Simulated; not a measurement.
Take MgSe in the rock salt structure (space group Fm-3m, No. 225; a = 5.472 Å) as the base. Axes: x, y, z lie along the cube axes.

Computed with r2SCAN, without spin-orbit coupling.

Before the change:

| Item | Value |
|---|---|
| Pressure | -0.01 GPa |
| Valence-band top at Γ | 0.00, 0.00, 0.00 eV |
| Valley order | X along ⟨100⟩ 2.48 eV; Γ 3.44 eV |

Modification: compressive biaxial strain of 1.67 % in the plane normal to [111], as in epitaxy on a mismatched substrate; the out-of-plane cell vector and the atoms relax.

### Question
What does the calculation give for the pressure, energy relative to the base, valence-band top at Γ, valley order and out-of-plane strain after the change?

### Answer
The pressure (mean of the normal stresses, compression positive) rises by 1.75 GPa to 1.74 GPa; the energy increases by 5.4 meV/atom; the valence-band top at Γ (three highest levels, from the VBM) becomes 0.00, 0.00, -0.27 eV (base: 0.00, 0.00, 0.00 eV); the valley order (the lowest conduction-band minima on the path, energy above the VBM, named in the base's zone) changes from X along ⟨100⟩ 2.48 eV; Γ 3.44 eV to X along ⟨100⟩ 2.42 eV (the three X valleys stay equivalent, since the threefold axis along [111] is kept); Γ 3.51 eV; the out-of-plane strain comes out as +0.87 %.

The levels and masses belong to the bands next to the band gap. Whether these cells are dynamically stable was not tested.
